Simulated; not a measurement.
```xyz
2
Lattice="13.0000 0.0000 0.0000 0.0000 11.0000 0.0000 0.0000 0.0000 2.5465" Properties=species:S:1:pos:R:3 pbc="T T T"
V      5.6405     5.5000     0.0000
V      7.3595     5.5000     1.2732
```

Calculation: PBE (plane waves to 420 eV, PAW). Mesh 1×1×128. Collinear spin, started with parallel moments, which vanish. Periodic along z alone, with about 11 Å of vacuum beside it. A model structure. It keeps the symmetry and period of its start, so it need not be a minimum against all distortions. Pairing along the axis, which can open a gap, is among the distortions not tried.

Question: Say what this body is, and give its properties.

Answer: Free triangular strip chain of V atoms. A hypothetical model.
| Item | Result |
|---|---|
| PBE gap | none (under 0.01 eV) |
| crossings of the Fermi level between Γ and the zone edge (49 points) | 4, each for both spins (ideal conductance 4 × 2e²/h) |
